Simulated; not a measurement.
A run: Mg2Sn with a change (biaxial strain −2.50 %, plane normal [111], relaxed out of plane); Kohn–Sham DFT with the PBEsol functional, run with PAW and 420 eV plane waves, without spin-orbit coupling.

Input:

Input:
```yaml
crystal:
  lattice:
    - [4.6516655764, 0, 0]
    - [2.3258327882, 4.0284605591, 0]
    - [2.3258327882, -1.3428201864, 3.9441486171]
  atoms:
    - { symbol: Mg, position: [0.5, 0.25, 0.75] }
    - { symbol: Mg, position: [0.5, 0.75, 0.25] }
    - { symbol: Sn, position: [0, 0, 0] }
basis: { ecutwfc: 420, ecutrho_ratio: 4, xc_grid: 2, fft_grid_basis: typed }
kpoints: { mp_grid: { grid: [15, 15, 15] } }
hamiltonian:
  xc: pbesol
  dispersion: none
  pseudopotentials: { kind: paw }
scf: { occupations: { method: fermi_dirac, width: 0.1 } }
relax: { f_tol: 0.005, max_steps: 50, cell: { stress_tol: 0.01, fix: [a, b, gamma] } }
output: { forces: true, stress: true }
checkpoint: { write: state.ck, write_every: 1000 }
```

Output (explanatory and most iteration lines left out):

```
Relaxation: its limit of steps is 50 (relax.max_steps)
Pseudopotential: Mg, paw, valence charge 10
Pseudopotential: Sn, paw, valence charge 14
Crystal: 3 atoms, lattice volume = 73.910 Å³
Basis set: ecut = 420 eV, 1435 PW (Γ), exchange–correlation on 64×64×64 points (8 copies of the dense FFT grid, shifted against one another)
Bands: 21, of which v1, the nominal top of the filled ones, is band 17 counted from 1 (16 counted from 0)
Symmetry: 12 space group operations
Space group: R-3m (ITA 166), of the structure as read, at distance tolerance 4.2e-5 Å
k-points: 344 of 3375
Functional: x = pbesol(κ = 0.804, μ = 0.12345679012345678), c = pbesol(β = 0.046)
SCF iter   1: F=—  HF=-9774.482282 eV  |F-HF|=—  |Δ(HF+E_count)|=         —  Δρ=4.73e-3  dr2=2.67e-2  ethr=1.77e-3  ⟨swp⟩=6.0  Hψ=35304  notcnv=0
SCF iter   2: F=—  HF=-9774.477821 eV  |F-HF|=—  |Δ(HF+E_count)|=   4.46e-3  Δρ=3.05e-3  dr2=1.39e-2  ethr=7.85e-5  ⟨swp⟩=1.0  Hψ=9984  notcnv=0
SCF 1 converged in 7 iterations: F = -9774.474922 eV  dr2 = 6.82e-8
relax step   1: F+E_penalty+E_count = -9774.47492194 eV  Δ(F+E_penalty+E_count) = +0.000e0 eV  max|allowed force component| = 1.160e-1 eV/Å  Δτ_max = 0.0000 Å  P = +1.885 GPa  Ω = 73.910 Å³  fix = [a, b, gamma]  reactions: a +2.898, b +2.898 GPa  (7 SCF iters, dr2 threshold 1.00e-7 eV, accepted)
[... steps on the carried basis left out ...]
relax step   3: F+E_penalty+E_count = -9774.47806034 eV  Δ(F+E_penalty+E_count) = -1.583e-4 eV  max|allowed force component| = 2.853e-4 eV/Å  Δτ_max = 0.0062 Å  P = +1.764 GPa  Ω = 74.007 Å³  energy of the carried Pulay correction = -5.985e-6 eV  fix = [a, b, gamma]  reactions: a +2.647, b +2.647 GPa  (4 SCF iters, dr2 threshold 4.00e-8 eV, accepted)
Crystal: 3 atoms, lattice volume = 74.007 Å³
SCF iter   1: F=—  HF=-9774.478063 eV  |F-HF|=—  |Δ(HF+E_count)|=         —  Δρ=1.27e-5  dr2=1.29e-8  ethr=8.90e-8  ⟨swp⟩=3.3  Hψ=54399  notcnv=0
SCF iter   2: F=—  HF=-9774.478067 eV  |F-HF|=—  |Δ(HF+E_count)|=   3.25e-6  Δρ=6.58e-6  dr2=5.93e-9  ethr=3.80e-11  ⟨swp⟩=3.0  Hψ=15886  notcnv=0
SCF 4 converged in 7 iterations: F = -9774.478067 eV  dr2 = 2.27e-13
SCF converged after 7 iterations
Free energy (F): -9774.478067 eV
Internal energy: -9774.466985 eV  (E = F + TS)
E sigma→0 (E₀):  -9774.472526 eV
Entropy (-TS):   -0.011081 eV (-3.694 meV/atom)
Fermi energy:    7.330190 eV
--- Forces (eV/Å), atoms counted from 1 ---
  atom   1  Mg    -0.00000000     0.00000000    -0.00030520
  atom   2  Mg     0.00000000    -0.00000000     0.00030520
  atom   3  Sn     0.00000000     0.00000000     0.00000000
--- Stress (GPa, compression-positive) ---
        2.647393      -0.000000      -0.000000
       -0.000000       2.647393       0.000000
       -0.000000       0.000000      -0.003906
  P = ⅓ Tr σ = 1.7636 GPa (17.636 kbar)
--- Relaxed structure (3 steps of the walk, 3 accepted, 1 SCFs on fresh bases) ---
  cell:  # Å, volume = 74.0075 Å³
    - [4.651665576416176, 9.634770131913747e-31, -2.280054583732674e-19]
    - [2.325832788208088, 4.028460559085992, 1.70229654585746e-11]
    - [2.325832788208088, -1.342820186378686, 3.9493725916811155]
  atoms:
    - { symbol: Mg, position: [0.5046139712169324, 0.2476930143915336, 0.743079043174601] }
    - { symbol: Mg, position: [0.49538602878306726, 0.7523069856084663, 0.25692095682539917] }
    - { symbol: Sn, position: [-9.773823027420823e-20, 4.886911513755904e-20, 1.466073454108575e-19] }
```

Whether these cells are dynamically stable was not tested. The cell was made from Mg₂Sn (space group Fm-3m, No. 225) by this change: biaxial strain −2.50 %, plane normal [111], relaxed out of plane.
